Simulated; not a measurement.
VO2: pressure series

Take VO2 in the rutile structure (space group P4_2/mnm, No. 136; a = 4.5372 Å, c = 2.8031 Å; ferromagnetic) as the base.

Cell and atoms are relaxed at each pressure.

All numbers come from DFT with PBEsol, PAW potentials and a 420 eV plane-wave cutoff, no SOC, earlier PAW set.

| pressure (GPa) | volume per atom (Å³/atom) |
|---|---|
| -2 | 9.697 |
| -1 | 9.657 |
| 0 | 9.618 |
| 0.9 | 9.583 |
| 2.1 | 9.538 |
| 4.5 | 9.452 |
| 9 | ? |
| 15 | 9.117 |
| 30 | 8.727 |

Problem. Fit the third-order Birch–Murnaghan form P(V) = (3B₀/2)[(V₀/V)^(7/3) − (V₀/V)^(5/3)]·[1 + (3/4)(B₀′ − 4)((V₀/V)^(2/3) − 1)] (squares taken in P) to the rows shown and predict the withheld row.

Solution. Least squares on the printed values gives V₀ = 9.618 Å³/atom, B₀ = 249 GPa, B₀′ = 4.4; this predicts 9.301 Å³/atom, and the run gives 9.301 Å³/atom, in agreement.

The magnetic state is the one reached from the starting moments; the real material's order can differ, and small cells can't hold many antiferromagnetic ones. Load acts through the strain it causes; cell and atoms are relaxed under it. Whether these cells are dynamically stable was not tested. Competing high-pressure phases were not computed. No Hubbard U is applied, and correlation can decide whether such a compound is a metal. The base started in Pnnm and relaxed to P4_2/mnm at this level.
